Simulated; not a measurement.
Output of an unnamed-code run (abridged):

```
WARN dft: RAYON_NUM_THREADS=1 ignored (pool sized by the plan → 1); use --threads N
basis.fft_grid_basis auto: the FFT boxes are laid along the combinations [[1, 0, -1], [0, 1, -1], [0, 0, 1]] of the cell's own vectors, 2.956, 2.956 and 5.119 …
Pseudopotentials: kind: paw
Pseudopotential: Ni, paw, valence charge 18
Pseudopotential: O, paw, valence charge 6
Crystal: 4 atoms, lattice volume = 36.517 Å³
Basis set: ecut = 420 eV, 707 PW (Γ), FFT grids on a1−a3, a2−a3, a3, exchange–correlation on 40×40×72 points (8 copies of the dense FFT grid, shifted against one another)
Bands: 32, of which v1, the nominal top of the filled ones, is band 24 counted from 1 (23 counted from 0)
Symmetry: 12 space group operations
Space group: R-3m (ITA 166), of the structure as read, at distance tolerance 3.3e-5 Å
Magnetic group: BNS 166.102 (UNI 1332), of the structure as read, at distance tolerance 3.3e-5 Å
k-points: 32 of 216
Initial density: superposition of atomic densities (chi_scale 0.1, normalization cell, long waves kept (reshape's long-wave potential 0.00 eV rms))
Starting moments: Σ|m| = 4 μB on 2 of 4 sites
Starting magnetic order: antiferromagnet; a translation exchanges its spin sublattices: spin-degenerate at every k-point
Initial wavefunctions: pseudopotential atomic-orbital guess
Eigensolver: davidson
Functional: x = pbe(κ = 0.804, μ = 0.2195149727645171), c = pbe(β = 0.06672455060314922)
spin-down is spin-up translated by (0.5, 0.5, 0.5) …
SCF iter   1: F=—  HF=-12810.000086 eV  |F-HF|=—  |Δ(HF+E_count)|=         —  Δρ=1.59e-1 (↑1.59e-1 ↓1.59e-1)  dr2=1.53e1  dr2_m=3.33e0  M=0.000 μB ∫|m|=2.068 μB  β_m=0.30  ethr=3.10e-3  ⟨swp⟩=5.1  Hψ=3769  notcnv=0
Mixer restart at iter 1: flushing history
all-band conjugate gradients solve this SCF's bands
preconditioner: auto → Kerker (q_TF=auto, 2.855 Å⁻¹)
spin=Collinear: Kerker preconditioning applied to the charge; magnetization (m = ρ↑ − ρ↓) channel mixes plain (no charge-response kernel on spin).
SCF iter   2: F=—  HF=-12810.909106 eV  |F-HF|=—  |Δ(HF+E_count)|=   9.09e-1  Δρ=6.09e-2 (↑6.09e-2 ↓6.09e-2)  dr2=1.57e0  dr2_m=5.74e-1  M=0.000 μB ∫|m|=2.730 μB  β_m=0.36  ethr=3.10e-3  ⟨swp⟩=3.0  Hψ=2296  notcnv=0  defer=86
preconditioner: auto → none
SCF iter   3: F=—  HF=-12811.585619 eV  |F-HF|=—  |Δ(HF+E_count)|=   6.77e-1  Δρ=3.17e-2 (↑3.17e-2 ↓3.17e-2)  dr2=4.38e-1  dr2_m=1.50e-1  M=0.000 μB ∫|m|=2.830 μB  β_m=0.54  ethr=3.10e-3  ⟨swp⟩=2.0  Hψ=1435  notcnv=0  defer=101
SCF iter   4: F=—  HF=-12811.883472 eV  |F-HF|=—  |Δ(HF+E_count)|=   2.98e-1  Δρ=1.28e-2 (↑1.28e-2 ↓1.28e-2)  dr2=8.45e-2  dr2_m=2.53e-2  M=0.000 μB ∫|m|=3.019 μB  β_m=0.54  ethr=9.12e-4  ⟨swp⟩=2.8  Hψ=1548  notcnv=0  defer=101
SCF iter   5: F=—  HF=-12811.884204 eV  |F-HF|=—  |Δ(HF+E_count)|=   7.32e-4  Δρ=7.61e-3 (↑7.61e-3 ↓7.61e-3)  dr2=2.61e-2  dr2_m=8.76e-3  M=0.000 μB ∫|m|=3.013 μB  β_m=0.70  ethr=1.76e-4  ⟨swp⟩=2.0  Hψ=1427  notcnv=0  defer=109
SCF iter   6: F=—  HF=-12811.879517 eV  |F-HF|=—  |Δ(HF+E_count)|=   4.69e-3  Δρ=1.58e-3 (↑1.58e-3 ↓1.58e-3)  dr2=1.23e-3  dr2_m=2.46e-4  M=0.000 μB ∫|m|=3.008 μB  β_m=0.70  ethr=5.43e-5  ⟨swp⟩=3.2  Hψ=1719  notcnv=0  defer=109
SCF iter   7: F=—  HF=-12811.879595 eV  |F-HF|=—  |Δ(HF+E_count)|=   7.81e-5  Δρ=1.97e-4 (↑1.97e-4 ↓1.97e-4)  dr2=1.63e-5  dr2_m=3.72e-6  M=0.000 μB ∫|m|=3.015 μB  β_m=0.78  ethr=2.55e-6  ⟨swp⟩=2.2  Hψ=1695  notcnv=0  defer=109
SCF iter   8: F=—  HF=-12811.879624 eV  |F-HF|=—  |Δ(HF+E_count)|=   2.88e-5  Δρ=1.21e-4 (↑1.21e-4 ↓1.21e-4)  dr2=2.25e-6  dr2_m=4.03e-6  M=0.000 μB ∫|m|=3.013 μB  β_m=0.89  ethr=3.40e-8  ⟨swp⟩=2.0  Hψ=1710  notcnv=0  defer=109
SCF iter   9: F=—  HF=-12811.879626 eV  |F-HF|=—  |Δ(HF+E_count)|=   2.00e-6  Δρ=3.29e-5 (↑3.29e-5 ↓3.29e-5)  dr2=7.84e-8  dr2_m=3.40e-7  M=0.000 μB ∫|m|=3.014 μB  β_m=0.94  ethr=4.70e-9  ⟨swp⟩=2.0  Hψ=1475  notcnv=0  defer=109
SCF iter  10: F=—  HF=-12811.879626 eV  |F-HF|=—  |Δ(HF+E_count)|=   1.38e-8  Δρ=3.88e-6 (↑3.88e-6 ↓3.88e-6)  dr2=7.66e-9  dr2_m=2.76e-9  M=0.000 μB ∫|m|=3.014 μB  β_m=0.97  ethr=1.63e-10  ⟨swp⟩=2.0  Hψ=1610  notcnv=0  defer=109
SCF iter  11: F=-12811.879626 eV  HF=-12811.879626 eV  |F-HF|=2.53e-10  |Δ(HF+E_count)|=  3.69e-10  Δρ=6.77e-7 (↑6.77e-7 ↓6.77e-7)  dr2=3.13e-10  dr2_m=6.53e-11  M=0.000 μB ∫|m|=3.014 μB  ethr=1.59e-11  ⟨swp⟩=7.5  Hψ=4321  notcnv=0
SCF 1 converged in 11 iterations: F = -12811.879626 eV  dr2 = 3.13e-10
SCF converged after 11 iterations
Magnetization: 0.0000 μB (24.0000 up, 24.0000 down)
Absolute magnetization: 3.0127 μB (∫|ρ↑−ρ↓|, with the PAW one-centre terms)
Spin contamination: 1.5064 ħ² per cell (⟨S²⟩ above its minimum at these occupations)
Per-site moments (μB) at R_I (Å): [(1.3634896226349038, 0.8621249999999999), (-1.3634896226349038, 0.8621249999999999), (2.3182050547433693e-16, 0.8621249999999999), (-2.236828776155281e-16, 0.8621249999999999)]
Free energy (F): -12811.879626 eV
Harris-Foulkes:  -12811.879626 eV  (|F-HF|=2.53e-10)
Internal energy: -12811.879626 eV  (E = F + TS)
E sigma→0 (E₀):  -12811.879626 eV
Fermi energy:    14.367847 eV
--- Per-component energies (eV) ---
  E_band       = -655.043477
  E_kinetic    = 904.246951
  E_local      = -8007.924166  (includes V_loc(G=0)·N_el)
  E_nonlocal   = 1385.534510
  E_hartree    = 3300.006028
  E_xc         = -312.123650
  E_vxc        = -400.388397  (∫ρ·V_xc dr)
  E_paw        = -3584.791976  (= ΣΔE_a)
  E_vpaw       = -1136.531486  (= ΣTr[D̂ρ^β])
  E_aug_tail   = 0.005585  (compensation charges beyond the density's cutoff)
  E_ewald      = -6496.832908
  E_smearing   = -0.000000  (= −TS)
  E_closure    = -0.000000  (closes the sum)
  Σ components = -12811.879626   (vs F -12811.879626, Δ=0.00e0)
--- Forces (eV/Å), atoms counted from 1 ---
  atom   1  Ni     0.00000000    -0.00000000     0.00000000
   [... zero for the other atoms too ...]
  max |Σ_I F_I| component: 8.84e-29 eV/Å
--- Stress (GPa, compression-positive) ---
        1.693082      -0.284955      -0.284955
       -0.284955       1.693082      -0.284955
       -0.284955      -0.284955       1.693082
  P = ⅓ Tr σ = 1.6931 GPa (16.931 kbar)
  The stress holds the Pulay correction. Without it, at fixed plane waves, as pw.x and ABINIT print it: P = 0.9663 GPa
--- Band table (eV; the first three rows and the last of 64) ---
  k-point 0 ↑: bands = ["-89.9058", "-88.1317", "-50.3090", "-50.2851", "-50.2851", "-48.5755", "-48.5586", "-48.5586", "-5.8440", "-4.4491", "6.2944", "8.8967", "8.8967", "11.5359", "11.5359", "11.5428", "12.0145", "12.0145", "12.1061", "12.3412", [...]
  k-point 1 ↑: bands = ["-89.9054", "-88.1312", "-50.3082", "-50.2908", "-50.2866", "-48.5747", "-48.5649", "-48.5602", "-5.5651", "-4.4049", "6.7617", "8.7200", "8.9697", "9.6064", "10.6339", "10.7260", "12.0313", "12.4242", "12.4838", "12.6677", [...]
  k-point 2 ↑: bands = ["-89.9045", "-88.1302", "-50.3066", "-50.3021", "-50.2895", "-48.5775", "-48.5730", "-48.5634", "-4.9299", "-4.3236", "7.6291", "7.8089", "8.2401", "9.0922", "9.5622", "9.9909", "11.9579", "12.5650", "12.7906", "12.9917", [...]
  k-point 31 ↓: bands = ["-89.9058", "-88.1317", "-50.3089", "-50.2851", "-50.2851", "-48.5757", "-48.5586", "-48.5586", "-5.2126", "-5.2055", "8.3496", "8.3896", "9.3980", "9.3980", "10.1521", "10.1521", "12.1347", "12.1347", "12.5323", "13.0759", [...]
```

The structure:

```
CELL_PARAMETERS angstrom
      4.18000     2.09000     2.09000
      2.09000     4.18000     2.09000
      2.09000     2.09000     4.18000
ATOMIC_POSITIONS crystal
  Ni 0.00000 0.00000 0.00000
  Ni 0.50000 0.50000 0.50000
  O  0.25000 0.25000 0.25000
  O  0.75000 0.75000 0.75000
```
Moments meant for the start (each program seeds them in its own way; μB, in the order of the atoms Ni Ni O O): 2.0 -2.0 0.0 0.0.

Task: Reconstruct the input of this run.

Result: Other spellings and defaults could give the same log, and not every line can be read from it. The input that was run (DFT, PBE, plane waves, default PAW files):

Unnamed-code input:
```yaml
# NiO
crystal:
  lattice:
    - [4.18000000, 2.09000000, 2.09000000]
    - [2.09000000, 4.18000000, 2.09000000]
    - [2.09000000, 2.09000000, 4.18000000]
  atoms:
    - { symbol: Ni, position: [0.00000000, 0.00000000, 0.00000000], spin: 2.0 }
    - { symbol: Ni, position: [0.50000000, 0.50000000, 0.50000000], spin: -2.0 }
    - { symbol: O, position: [0.25000000, 0.25000000, 0.25000000] }
    - { symbol: O, position: [0.75000000, 0.75000000, 0.75000000] }
basis:
  ecutwfc: 420.0 eV
kpoints:
  mp_grid: { grid: [6, 6, 6] }
hamiltonian:
  xc: pbe
  pseudopotentials: { kind: paw }
magnetization:
  spin_polarized: true
scf:
  occupations: { method: fermi_dirac, width: 0.02 eV }
output:
  forces: true
  eigenvalues: true
  stress: true
```

The starting cell has typed, rounded lattice constants, without a prior relaxation at this level. The magnetic order is the one reached from the typed start; others were not searched systematically. The unnamed code's pressure includes its estimate of the finite-basis (Pulay) stress. Without the estimate this run gives 0.97 GPa.

The unnamed code is a program for electronic structure.
